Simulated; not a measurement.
Data:

```xyz
2
Lattice="0.0542 2.9930 2.8775 2.9930 0.0542 2.8775 3.0472 3.0472 0.0000" Properties=species:S:1:pos:R:3 pbc="T T T"
In     0.0000     0.0000     0.0177
P      1.5236     1.5236     1.4210
```

Computed with HSE06, rigid bands (plane waves, PAW, scalar-relativistic). Condition of this run: uniaxial stress along [110] of -3 GPa (compression positive) (the target of the relaxation). Cell: cell and atoms relaxed with PBEsol, then loaded as said.

**Question.** Predict the electron conductivity mass (n e² τ/σ) at 300 K, by direction if it differs.

**Answer.** 0.091 (x), 0.091 (y), 0.086 (z) mₑ, from the diagonal of the conductivity tensor at light doping. x and y are not principal axes: the tensor also has an xy term, so the mass is lighter along the stretched [110] direction and heavier across it in the xy plane. That difference is larger than the one between x and z.

**Question.** And the band gap?

**Answer.** 1.22 eV at this level.

Rigid bands, one relaxation time for all states, no polarons. Spin-orbit coupling is left out; where it splits the top of the valence band it changes the hole mass and lowers the gap by about a third of the splitting. Geometry: cell and atoms relaxed with PBEsol.

The cell is ordinary zinc-blende InP (space group No. 216), stretched elastically along [110]; the load lowers its symmetry to Imm2.
